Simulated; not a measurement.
Start from Co in the hcp (Mg type) structure (space group P6_3/mmc, No. 194; a = 2.4563 Å, c = 3.9721 Å; ferromagnetic; relaxed with 0.1 eV smearing). Axes: x lies along a and z along c of the hexagonal cell.

Method: PBEsol, scalar-relativistic without spin-orbit coupling.

One thing is altered: the cell is compressed by 4.00 % along y with no lateral relaxation; the atoms relax in the strained cell.

Question: Predict the stress tensor and what it implies for the stiffness.

Answer: Stress of the strained cell less that of the base (GPa, compression positive):
```
    9.2     0.0     0.0
    0.0    19.2     0.0
    0.0     0.0     5.6
```

Then −Δσ_ii/ε with ε = -0.0400 gives secant stiffness values (nonlinear terms included at this strain): C22 ≈ 481 GPa, C12 ≈ 230 GPa and C23 ≈ 139 GPa.

As a check, the harmonic strain energy −½ V₀ Δσ:ε is 25 meV/atom; the computed energy rise is 24 meV/atom.

The ferromagnetic order used here is that of real hcp Co. Stability against distortions was not tested.
